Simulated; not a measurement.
**BN: response to strain**

The parent structure is BN in the h-BN type structure (space group P6_3/mmc, No. 194; layered, stacked along the Cartesian z axis).

```yaml
crystal:
  lattice:
    - [2.50644, 0.00000, 0.00000]
    - [-1.25322, 2.17064, 0.00000]
    - [0.00000, 0.00000, 6.61469]
  atoms:
    - { symbol: B, position: [0.33333, 0.66667, 0.25000] }
    - { symbol: B, position: [0.66667, 0.33333, 0.75000] }
    - { symbol: N, position: [0.33333, 0.66667, 0.75000] }
    - { symbol: N, position: [0.66667, 0.33333, 0.25000] }
```

Cartesian axes are those of the cell as printed.

Strains are applied to the cell and any free atomic positions relax; under stress the whole cell relaxes.

Levels (PAW): PBE-D3(BJ) (420 eV, no spin-orbit coupling); r2SCAN+rVV10 (500 eV, no SOC).

The base cell above is that of PBE-D3(BJ); each level relaxes its own structures.

```json
[
 {"case": "uniaxial strain ε_xx = −0.88 %", "band gap, PBE-D3(BJ)": "4.23 eV", "band gap, r2SCAN+rVV10": "4.72 eV"},
 {"case": "uniaxial strain ε_yy = −0.84 %", "band gap, PBE-D3(BJ)": "4.24 eV", "band gap, r2SCAN+rVV10": "4.73 eV"},
 {"case": "strain tensor (xx, yy, zz, yz, xz, xy) = (+0.44, +0.73, −2.27, −0.31, +0.60, −0.15) %", "band gap, PBE-D3(BJ)": "4.15 eV", "band gap, r2SCAN+rVV10": "4.66 eV"},
 {"case": "tensor shear ε_yz = +1.84 %", "band gap, PBE-D3(BJ)": "4.22 eV", "band gap, r2SCAN+rVV10": "4.72 eV"},
 {"case": "uniaxial stress, 8 GPa compression along x", "band gap, PBE-D3(BJ)": "4.21 eV", "band gap, r2SCAN+rVV10": "4.71 eV"}
]
```

PBE-D3(BJ) lies below r2SCAN+rVV10 in every row, by 0.49 eV to 0.51 eV. Near ties aside, they put the cases in the same order.

Gaps are Kohn–Sham eigenvalue differences; semilocal functionals usually give less than the measured gap. Stability under load was not tested beyond the relaxation.
